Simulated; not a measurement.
Base system: NaF in the rock salt structure (space group Fm-3m, No. 225; a = 4.629 Å). Axes: x, y, z lie along the cube axes.

Level of theory: PBEsol, PAW, cutoff 420 eV, no spin-orbit coupling.

One thing is altered: the cell is scaled by 1.0200 in all directions, atoms relaxed at fixed cell.

Question: Predict the stress tensor and what it implies for the stiffness.

Answer: Stress of the strained cell less that of the base (GPa, compression positive):
```
  -2.51    0.00    0.00
   0.00   -2.51    0.00
   0.00    0.00   -2.51
```

Then B = −ΔP/(ΔV/V₀) with ΔV/V₀ = 0.0612 gives secant stiffness values (nonlinear terms included at this strain): B ≈ 41 GPa.

As a check, the harmonic strain energy −½ V₀ Δσ:ε is 5.8 meV/atom; the computed energy rise is 6.3 meV/atom.

Stability against distortions was not tested.
